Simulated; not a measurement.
## Effect of Si on a Al site, symmetric start on TiAl

The reference is a 16-atom supercell of TiAl (space group P4/mmm, No. 123; a = 2.813 Å, c = 4.058 Å) at its relaxed geometry.

Perturbation: a neutral Si on a Al site, symmetric start, atoms relaxed at fixed cell.

The values are results of r2SCAN, no SOC, not measurements. Settings: 6×6×6 k-points, 0.05 eV Fermi–Dirac smearing.

| quantity | base | changed | shift |
|---|---|---|---|
| energy gained by relaxation | – | 0.06 eV | – |
| largest displacement of a host atom from its site in the perfect cell | – | 0.07 Å | – |
| mean distance from the defect site to its nearest host atoms | 2.81 Å | 2.87 Å | +0.06 Å |

Final structure:

```
Ti8Al7Si
1.0
    5.62584     0.00000    -4.05841
    0.00000     5.62584    -4.05841
    0.00000     5.62584     4.05841
Si Al Ti
1 7 8
Direct
  0.25000   0.75000   0.50000
  0.25000   0.00547   0.75547
  0.25000   0.25000   0.00000
  0.25000   0.49453   0.24453
  0.75000   0.25000   0.50000
  0.75000   0.75000   0.00000
  0.76094   0.49453   0.75547
  0.73906   0.00547   0.24453
  0.00158   0.99121   0.01038
  0.00158   0.23962   0.25879
  0.00158   0.50879   0.49279
  0.00158   0.75721   0.74121
  0.49842   0.50879   0.98962
  0.49842   0.99121   0.50721
  0.49842   0.74279   0.25879
  0.49842   0.26038   0.74121
```

In so small a cell the defect repeats every few ångströms: this is an ordered compound, not a dilute defect. The defect started on the symmetric site and kept its symmetry, so it may sit on a saddle. The final runs are not spin-polarised. The defect cell is not spin-polarised.
